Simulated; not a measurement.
A self-consistent single point of CaS (Fm-3m, 2 atoms in the cell) with the unnamed code.

Level of theory: PBE0, default PAW files made with PBE (plane waves; the unnamed code).

```
CaS
1.0
    0.00000     2.80617     2.80617
    2.80617     0.00000     2.80617
    2.80617     2.80617     0.00000
Ca S
1 1
Cartesian
  0.00000   0.00000   0.00000
  2.80617   2.80617   2.80617
```

Reference input (self-consistent single point, DFT, PBE0, plane waves, default PAW files made with PBE): basis.ecutwfc = 30.9 Ry; kpoints.mp_grid.grid = 5 5 5; hamiltonian.xc = pbe0; hamiltonian.pseudopotentials = {kind: paw} (the program's default PAW files); scf.occupations.method = fermi_dirac; scf.occupations.width = 0.0037 Ry. This run's input differs from it in these lines:

```diff
@@ -17,2 +17,3 @@
   occupations: { method: fermi_dirac, width: 0.0037 Ry }
+  exx: { singularity: regularized }
 output:
```

Output, abridged:

```
   [... inner SCF lines left out ...]
SCF 1 stopped early in 2 iterations: F = -2723.233923 eV  dr2 = 9.00e-6
Functional: x = 0.75 pbe(κ = 0.804, μ = 0.2195149727645171) + 0.25 exact, c = pbe(β = 0.06672455060314922)
Exchange kernel: α = 0.2500, full range, Gygi–Baldereschi correction, v(0) = 12997.0596 eV·Å³, q-mesh 5×5×5, nearest image of the exchange supercell L = 19.84 …
SCF 2 stopped early in 6 iterations: F = -2725.244273 eV  dr2 = 1.11e-6
hybrid outer 1: dexx = +8.782e-3 eV, tail = 1.54e-5 eV
Exchange kernel: α = 0.2500, full range, Gygi–Baldereschi correction, v(0) = 12997.0596 eV·Å³, q-mesh 5×5×5, nearest image of the exchange supercell L = 19.84 …
SCF 3 converged in 3 iterations: F = -2725.244343 eV  dr2 = 1.12e-8
hybrid outer 2: dexx = +5.685e-7 eV, tail = 2.89e-8 eV, Δε = 1.19e-3 eV (about 5.75e-5 eV left of the loop's levels)
hybrid SCF converged: 2 outer / 9 inner (+2 warm-up), last move |dexx| = 5.68e-7 eV, tail = 2.89e-8 eV
Stability not checked (fock_operator)
Free energy (F): -2725.244344 eV
Frozen-core exchange: fock
Internal energy: -2725.244344 eV  (E = F + TS)
E sigma→0 (E₀):  -2725.244344 eV
Fermi energy:    7.495149 eV
--- Forces (eV/Å), atoms counted from 1 ---
  atom   1  Ca    -0.00000000     0.00000000     0.00000000
  atom   2  S      0.00000000    -0.00000000     0.00000000
--- Stress (GPa, compression-positive) ---
        2.934040      -0.000000       0.000000
       -0.000000       2.934040      -0.000000
        0.000000       0.000000       2.934040
  P = ⅓ Tr σ = 2.9340 GPa (29.340 kbar)
  The stress holds the Pulay correction. Without it, at fixed plane waves, as pw.x and ABINIT print it: P = 2.9291 GPa
```

The run converged, with 11 iterations in all over 3 SCF loops. Against the reference run the pressure hardly changes (2.98 to 2.93 GPa) and the gap on the mesh goes from 4.150 to 4.170 eV.

The starting cell comes from a database of computed structures (which also holds hypothetical and non-ambient phases and stackings), without a prior relaxation at this level. Its lattice was rescaled by a random factor within 2.5 % of one. The unnamed code's pressure includes its estimate of the finite-basis (Pulay) stress.

Keys are those of the unnamed code.
